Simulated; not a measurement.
Structure of amorphous Al₂₈O₄₃Zn (periodic cell):

```
CELL_PARAMETERS angstrom
      9.24187     0.00000     0.00000
      0.00000     9.24187     0.00000
      0.00000     0.00000     9.24187
ATOMIC_POSITIONS crystal
  Al 0.48260 0.17340 0.22938
  Al 0.78309 0.54267 0.87918
  Al 0.93808 0.35278 0.15566
  Al 0.87354 0.87341 0.78755
  Al 0.98697 0.32689 0.85205
  Al 0.15392 0.36231 0.41001
  Al 0.77765 0.04408 0.31188
  Al 0.91237 0.70017 0.27729
  Al 0.33089 0.61144 0.52413
  Al 0.23183 0.54916 0.18701
  Al 0.45794 0.15883 0.81710
  Al 0.51640 0.36099 0.01011
  Al 0.29495 0.04697 0.43577
  Al 0.85205 0.31182 0.57002
  Al 0.66616 0.48547 0.30557
  Al 0.13034 0.09999 0.67059
  Al 0.63315 0.99788 0.98760
  Al 0.95143 0.03071 0.08901
  Al 0.21255 0.13484 0.00401
  Al 0.46302 0.67245 0.00948
  Al 0.40062 0.84430 0.72162
  Al 0.00391 0.55747 0.66242
  Al 0.49995 0.32577 0.54478
  Al 0.53609 0.84477 0.25220
  Al 0.66738 0.03690 0.57621
  Al 0.06391 0.82266 0.52929
  Al 0.31096 0.49273 0.81829
  Al 0.21289 0.85107 0.21251
  O  0.36425 0.69054 0.83742
  O  0.88662 0.42521 0.98630
  O  0.43227 0.34841 0.83836
  O  0.61075 0.18925 0.94304
  O  0.57225 0.35641 0.19873
  O  0.61838 0.67077 0.31905
  O  0.36354 0.20668 0.08600
  O  0.28609 0.50962 0.36992
  O  0.14700 0.91020 0.38534
  O  0.13983 0.97069 0.07897
  O  0.71719 0.88916 0.68250
  O  0.03573 0.20544 0.99664
  O  0.55462 0.17183 0.64777
  O  0.66798 0.40243 0.48287
  O  0.37900 0.97418 0.27372
  O  0.88673 0.17310 0.21262
  O  0.29625 0.97002 0.61350
  O  0.84746 0.51224 0.24741
  O  0.96803 0.20747 0.70557
  O  0.87773 0.89286 0.22877
  O  0.83428 0.44202 0.71972
  O  0.16472 0.18539 0.49069
  O  0.15909 0.67026 0.59718
  O  0.11967 0.46136 0.79674
  O  0.35842 0.72353 0.17905
  O  0.48649 0.96588 0.84472
  O  0.11651 0.38162 0.21966
  O  0.58265 0.81922 0.06076
  O  0.62801 0.05376 0.18324
  O  0.46281 0.74064 0.56817
  O  0.63582 0.93601 0.41423
  O  0.42286 0.20940 0.40771
  O  0.61146 0.54328 0.96060
  O  0.89895 0.68403 0.80512
  O  0.02285 0.93212 0.68097
  O  0.83110 0.97076 0.94682
  O  0.25115 0.13942 0.81839
  O  0.80122 0.14075 0.48462
  O  0.00086 0.42714 0.50741
  O  0.90577 0.72091 0.47531
  O  0.09045 0.68786 0.19938
  O  0.37235 0.45306 0.61729
  O  0.34147 0.50280 0.03163
  Zn 0.67987 0.74085 0.51829
```

Methods: PBE, scalar-relativistic without spin-orbit coupling; r2SCAN, scalar-relativistic without spin-orbit coupling; HSE06, scalar-relativistic without spin-orbit coupling. Neutral PBE cell, which sets geometry, pressure and energy: sampling: a 2×2×2 Γ-centred mesh; Fermi-Dirac width 0.02 eV; no spin polarisation. Exact exchange is cut at the faces of this 9 Å cell, which leaves hybrid gaps a finite-size error.

Preparation: random packing, a CHGNet melt and quench, and a DFT relaxation. O atoms were pushed apart during the dynamics, to hinder bonds among them. The hot cell started wider than the set density and was brought back towards it in steps. It is the lowest in DFT energy of 2 quenches. It is a model cell: composition and starting density were chosen by hand, and all elements were melted together. No dispersion term was used. The simulated quench is rapid and tends to freeze in more defects than a deposited or slowly cooled glass has. Values belong to this one cell and scatter from quench to quench. The volume was held where the preparation left it. Cycles of charging lowered its energy after that relaxation.

Problem. Give the pressure, the energy against reference phases and the spacing of the highest filled and lowest empty levels.

Solution. 
Pressure on a 2×2×2 Γ-centred mesh: 2.45 GPa
Largest force and stress component on that mesh (the relaxation ran on the zone centre alone): 0.04 eV/Å and 7.4 GPa
Energy relative to corundum + Al2ZnO4 (Fd-3m) (lowest mix at this level among the phases computed, not always the ambient ones): 0.156 eV/atom
Level gap on a 2×2×2 Γ-centred mesh (PBE): 3.29 eV
Level gap at the zone centre (PBE): 3.28 eV
Level gap at the zone centre (r2SCAN): 3.86 eV
Level gap at the zone centre (HSE06): 4.98 eV
Distance between the nearest levels spread over more than a fifth of the atoms or a third of the atoms of their main element (six at least) (PBE, zone centre): 3.62 eV

Problem. At PBE and the zone centre, how localised are the states just below and above the Fermi level (participation number: the atoms over which a state spreads)?

Solution. The highest filled state is spread over 3.3 atoms' worth, largest on O32, with weights by element (charge in smoothed Voronoi cells) O 0.94, Al 0.05, Zn 0.01. The lowest empty state is spread over 44.9 atoms' worth, largest on Zn72, with weights by element (charge in smoothed Voronoi cells) O 0.58, Al 0.34, Zn 0.09.

At PBE the levels at the filled edge of the gap are localised (band-tail or defect states), and the nearest spread-out levels lie 3.6 eV apart at the zone centre.

Bonds are counted up to Al-Al 2.66 Å, Al-O 2.32 Å, Al-Zn 2.67 Å, O-O 1.58 Å, O-Zn 2.26 Å, Zn-Zn 2.68 Å. Two cations that share two anions don't count as bonded, nor two that share one unless they lie closer than Al-Al 2.59 Å, Al-Zn 2.60 Å, Zn-Zn 2.61 Å.

Added carriers, by PBE, scalar-relativistic without spin-orbit coupling on the zone centre alone. Charged cells keep the cell fixed and stand in a uniform background, with no image correction, at a width of 0.01 eV; where the count is odd the moment is locked at 1 μB, unless the neutral cell bore moments. Each starts from the undistorted neutral geometry alone. PBE's self-interaction favours spread-out carriers, so it can miss traps that a hybrid finds.

Problem. What happens at PBE when the cell takes an extra electron and the atoms relax?

Solution. Relaxation lowers the charged cell by 0.07 eV. The largest moves are Zn72 0.14 Å, O58 0.07 Å, O39 0.04 Å, O59 0.04 Å. The level that holds the added charge spreads over 26.7 atoms' worth, most on Zn72 (weight 0.15): a carrier spread over the cell. No bond crosses its cut-off with a change of over 0.15 Å (metal-metal contacts aside). Made neutral again at that geometry, the cell lies +0.15 eV from the neutral start.

Problem. What happens at PBE when the cell takes a hole and the atoms relax?

Solution. Relaxation lowers the charged cell by 0.38 eV. The largest moves are O57 0.20 Å, Al24 0.19 Å, O59 0.14 Å, Al12 0.13 Å. The level that was emptied spreads over 3.4 atoms' worth, most on O32 (weight 0.46): a localised (trapped) carrier, which neighbours of that atom can share. Bonds broken: Al24-O57. Made neutral again at that geometry, the cell lies +1.01 eV from the neutral start.
